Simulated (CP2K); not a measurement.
Input and output of a self-consistent single point for HfAl5Ni2 (P1, 8 atoms in the cell) (CP2K).

Level of theory: LDA (Pade form), GPW, DZVP-MOLOPT-SR-GTH basis, GTH-PADE potentials (GTH_POTENTIALS) run with CP2K.

The change in words: atoms moved at random. Reference geometry:
```
CELL_PARAMETERS angstrom
      7.72984     0.00000     0.00000
      5.68042     5.24245     0.00000
     -6.70513    -2.62122     2.81440
ATOMIC_POSITIONS crystal
  Hf 0.00000 0.00000 0.00000
  Al 0.64739 0.14739 0.50000
  Al 0.35261 0.85261 0.50000
  Al 0.14739 0.64739 0.50000
  Al 0.85261 0.35261 0.50000
  Al 0.50000 0.50000 0.00000
  Ni 0.24008 0.24008 0.00000
  Ni 0.75992 0.75992 0.00000
```

Reference input (self-consistent single point, DFT LDA (Pade form), GPW, DZVP-MOLOPT-SR-GTH basis, GTH-PADE potentials (GTH_POTENTIALS)): CUTOFF = 600 Ry; REL_CUTOFF = 40 Ry; SMEAR/METHOD = FERMI_DIRAC; ELECTRONIC_TEMPERATURE = 1160.45 K; KPOINTS/SCHEME = MONKHORST-PACK 7 7 7; XC_FUNCTIONAL = PADE; Hf/BASIS_SET = DZVP-MOLOPT-SR-GTH-q12; Hf/POTENTIAL = GTH-PADE-q12; Al/BASIS_SET = DZVP-MOLOPT-SR-GTH-q3; Al/POTENTIAL = GTH-PADE-q3; Ni/BASIS_SET = DZVP-MOLOPT-SR-GTH-q18; Ni/POTENTIAL = GTH-PADE-q18. This run's input differs from it in these lines:

```diff
@@ -70,10 +70,10 @@
       SCALED
-      Hf       0.00000000     0.00000000     0.00000000
-      Al       0.64739000     0.14739000     0.50000000
-      Al       0.35261000     0.85261000     0.50000000
-      Al       0.14739000     0.64739000     0.50000000
-      Al       0.85261000     0.35261000     0.50000000
-      Al       0.50000000     0.50000000     0.00000000
-      Ni       0.24008000     0.24008000     0.00000000
-      Ni       0.75992000     0.75992000     0.00000000
+      Hf      -0.00334400     0.00180100    -0.00346100
+      Al       0.62618700     0.13150600     0.47269000
+      Al       0.36934100     0.84885900     0.50538400
+      Al       0.13383000     0.61670100     0.46875600
+      Al       0.85978000     0.37186300     0.51260500
+      Al       0.48993200     0.51281000     0.00478600
+      Ni       0.24188100     0.25915100     0.02279600
+      Ni       0.78239300     0.75730800     0.01644400
     &END COORD
```

Log, with long lists cut:

```
 SCF WAVEFUNCTION OPTIMIZATION

  Step     Update method      Time    Convergence         Total energy    Change
     1 NoMix/Diag. 0.20E+00      -     3.06462098      -400.4323087066 -4.00E+02
     2 Broy./Diag. 0.20E+00      -     0.17385663      -389.2513373478  1.12E+01
     3 Broy./Diag. 0.20E+00      -     0.11839616      -399.0267319523 -9.78E+00
     4 Broy./Diag. 0.20E+00      -     0.42879804      -398.6838010509  3.43E-01
     5 Broy./Diag. 0.20E+00      -     0.00864272      -398.9607785749 -2.77E-01
     6 Broy./Diag. 0.20E+00      -     0.01517046      -398.7915183365  1.69E-01
   [... 7 lines left out ...]
    14 Broy./Diag. 0.20E+00      -     0.00001895      -398.7333135227  6.20E-05
    15 Broy./Diag. 0.20E+00      -     0.00000290      -398.7333048138  8.71E-06
    16 Broy./Diag. 0.20E+00      -     0.00000417      -398.7333009950  3.82E-06
    17 Broy./Diag. 0.20E+00      -     0.00000019      -398.7333031306 -2.14E-06
  *** SCF run converged in    17 steps ***

  Overlap energy of the core charge distribution:               0.00000000001075
  Self energy of the core charge distribution:               -623.02649726059383
  Core Hamiltonian energy:                                    168.44764362040314
  Hartree energy:                                              99.49738492584532
  Exchange-correlation energy:                                -43.64916567189275
  Electronic entropic energy:                                  -0.00266874413927
  Fermi energy:                                                 0.34530689790049

  Total energy:                                              -398.73330313055891
  Total energy (extrapolated to T->0):                       -398.73196875848924

                     Mulliken Population Analysis

   [... lines left out ...]

 STRESS| Analytical stress tensor [bar]
 STRESS|                        x                   y                   z
 STRESS|      x       -9.21745814984E+04  -1.81792001846E+03  -6.13970889538E+03
 STRESS|      y       -1.81792001846E+03  -1.05426466107E+05  -1.98670388920E+03
 STRESS|      z       -6.13970889538E+03  -1.98670388920E+03  -1.08525352845E+05
 STRESS| 1/3 Trace                                            -1.02042133483E+05
```

The run converged in 17 iterations. Against the reference run the free energy rises by 25.3 meV/atom, the pressure goes from -10.09 to -10.20 GPa and the largest force goes from 0.197 to 1.143 eV/Å.

The starting cell comes from a database of computed structures (which also holds hypothetical and non-ambient phases and stackings), without a prior relaxation at this level. For this run, on top of that: atoms moved at random. Spin polarisation is off. Values carry the incompleteness of an atom-centred basis. With a pressure of about -10 GPa the cell is away from its equilibrium volume at this level. Forces in this geometry exceed 1 eV/Å.

Cost on one core of a shared machine: roughly 3 min.
